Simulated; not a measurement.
Unnamed-code run on VRu (P4mm, 2 atoms in the cell): self-consistent single point.

Method of the run: LDA (PW92), default PAW files made with PBE (plane waves; the unnamed code).

```
VRu
1.0
    3.01184     0.00000     0.00000
    0.00000     3.01184     0.00000
    0.00000     0.00000     3.01184
V Ru
1 1
Direct
  0.50000   0.50000   0.51660
  0.00000   0.00000   0.00000
```
Moments meant for the start (each program seeds them in its own way; μB, in the order of the atoms V Ru): 2.0 0.0.

Reference input (self-consistent single point, DFT, LDA (PW92), plane waves, default PAW files made with PBE): basis.ecutwfc = 420 eV; kpoints.mp_grid.grid = 11 11 11; hamiltonian.xc = lda; hamiltonian.pseudopotentials = {kind: paw} (the program's default PAW files); magnetization.spin_polarized = true; scf.occupations.method = gaussian; scf.occupations.width = 0.1 eV. This run's input differs from it in these lines:

Unnamed-code input:
```diff
@@ -12,3 +12,3 @@
 kpoints:
-  mp_grid: { grid: [11, 11, 11] }
+  mp_grid: { grid: [8, 8, 8] }
 hamiltonian:
@@ -19,3 +19,3 @@
 scf:
-  occupations: { method: gaussian, width: 0.1 }
+  occupations: { method: gaussian, width: 0.05 }
 output:
```

Output, abridged:

```
SCF iter   1: F=—  HF=-8621.219061 eV  |F-HF|=—  |Δ(HF+E_count)|=         —  Δρ=1.32e-1 (↑1.32e-1 ↓9.68e-2)  dr2=5.16e0  dr2_m=2.19e0  M=0.169 μB ∫|m|=0.220 μB  β_m=0.30  ethr=3.10e-3  ⟨swp⟩=5.0  Hψ=11397  notcnv=0
Mixer restart at iter 1: flushing history
all-band conjugate gradients solve this SCF's bands
preconditioner: auto → none
   [... lines left out ...]
SCF iter  16: F=—  HF=-8619.069410 eV  |F-HF|=—  |Δ(HF+E_count)|=  1.38e-10  Δρ=1.20e-6 (↑1.20e-6 ↓3.55e-7)  dr2=6.28e-10  dr2_m=9.72e-11  M=-0.000 μB ∫|m|=0.000 μB  β_m=0.86  ethr=9.29e-12  ⟨swp⟩=2.0  Hψ=4022  notcnv=0  defer=123
SCF iter  17: F=-8619.069410 eV  HF=-8619.069410 eV  |F-HF|=7.46e-11  |Δ(HF+E_count)|=  1.47e-10  Δρ=3.32e-7 (↑3.32e-7 ↓1.26e-7)  dr2=8.15e-11  dr2_m=4.08e-12  M=-0.000 μB ∫|m|=0.000 μB  ethr=2.16e-12  ⟨swp⟩=4.1  Hψ=8852  notcnv=0
SCF 1 converged in 17 iterations: F = -8619.069410 eV  dr2 = 8.15e-11
Crystal: 2 atoms, lattice volume = 27.321 Å³
Starting moments: Σ|m| = 6 μB on 2 of 2 sites
SCF iter   1: F=—  HF=-8618.786123 eV  |F-HF|=—  |Δ(HF+E_count)|=         —  Δρ=2.21e-1 (↑2.21e-1 ↓1.50e-1)  dr2=1.32e1  dr2_m=6.90e0  M=1.643 μB ∫|m|=1.645 μB  β_m=0.30  ethr=3.10e-3  ⟨swp⟩=5.0  Hψ=11140  notcnv=0
preconditioner: auto → none
SCF iter   2: F=—  HF=-8618.371235 eV  |F-HF|=—  |Δ(HF+E_count)|=   4.15e-1  Δρ=1.73e-1 (↑1.73e-1 ↓1.09e-1)  dr2=2.23e0  dr2_m=4.65e0  M=1.099 μB ∫|m|=1.114 μB  β_m=0.30  ethr=3.10e-3  ⟨swp⟩=2.2  Hψ=6262  notcnv=0  defer=147
   [... lines left out ...]
spin-set hold released at iteration 8 (site moments contracting)
iter 24 did not close the SCF: its close was put off for a magnetic moment that had not settled (scf_convergence_deferred on its scf_iter line)
iter 25 did not close the SCF: its close was put off for a magnetic moment that had not settled (scf_convergence_deferred on its scf_iter line)
iter 26 did not close the SCF: its close was put off for a magnetic moment that had not settled (scf_convergence_deferred on its scf_iter line)
WARN: the starting moments were not kept: the SCF closed with an absolute magnetisation of 5.0e-5 μB, where they sum to 2 μB in size (1 site) …
Absolute magnetization: 0.0001 μB (∫|ρ↑−ρ↓|, with the PAW one-centre terms)
Free energy (F): -8619.069410 eV
Fermi energy:    20.175895 eV
   [... lines left out ...]
  atom   2  Ru    -0.00000000     0.00000000    -0.01653871
--- Stress (GPa, compression-positive) ---
      -16.170090       0.000000      -0.000000
        0.000000     -16.170090       0.000000
       -0.000000       0.000000     -15.881438
  P = ⅓ Tr σ = -16.0739 GPa (-160.739 kbar)
  The stress holds the Pulay correction. Without it, at fixed plane waves, as pw.x and ABINIT print it: P = -16.1310 GPa
```

The run converged, with 44 iterations in all over 2 SCF loops. Against the reference run the free energy rises by 6.4 meV/atom, the pressure moves little (-16.03 to -16.07 GPa) and the largest force goes from 0.006 to 0.017 eV/Å.

The starting cell comes from a database of computed structures (which also holds hypothetical and non-ambient phases and stackings), without a prior relaxation at this level. Its lattice was rescaled by up to half a per cent. One atom was moved a little off its site on purpose. The starting moments vanished: the run ended non-magnetic, which need not be the lowest state. The program warned that a starting moment was not kept. With a pressure of about -16 GPa the cell is away from its equilibrium volume at this level. The unnamed code's pressure includes its estimate of the finite-basis (Pulay) stress.

Cost on one core of a shared machine: roughly 30 s.
